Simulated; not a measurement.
# Competing hops of interstitial C in diamond, charge state +2

Consider interstitial C in diamond, charge state +2. Method: PBE, PAW (plane waves to 420 eV).

64-site cell at the relaxed PBE lattice, a 2×2×2 k-point mesh shifted by half a step, smearing 0.01 eV, spin-restricted, no finite-size correction. No zero-point or tunnelling terms. The host's phase is taken as given; its stability against other phases was not computed. The charge state is imposed; whether it is stable for some Fermi level was not computed. Sites that were not tried may lie lower.

Barriers: single points on a 3×3×3 k-point mesh shifted by half a step at the bands' geometries.

```csv
Route,Start site over the lowest site run (eV),Hop (Å),Forward barrier (eV),Backward barrier (eV),Neighbours at the start,Neighbours at the saddle,Saddle order,"Forward, on the band's own sampling (eV)"
"several atoms move together, C the farthest",0.00,1.32,1.49,1.49,"C at 1.29, 2 C at 1.41, 2 C at 2.18 Å","C at 1.23, C at 1.26, C at 1.89, 2 C at 2.07, 2 C at 2.14 Å","not checked, on a symmetry element",1.51
```

Paths come from climbing-image nudged elastic band runs.  A band can be held on a symmetry element, so unchecked saddle points there may be too high. A further band (several atoms move together, C the farthest (a rearrangement that moves the defect's centre by under 1 Å), 0.91 Å) gave 1.22 eV forward on its own sampling, 1.22 eV above the lowest site run, but a shoulder points to a second hump between its images, so it is not taken as a result.
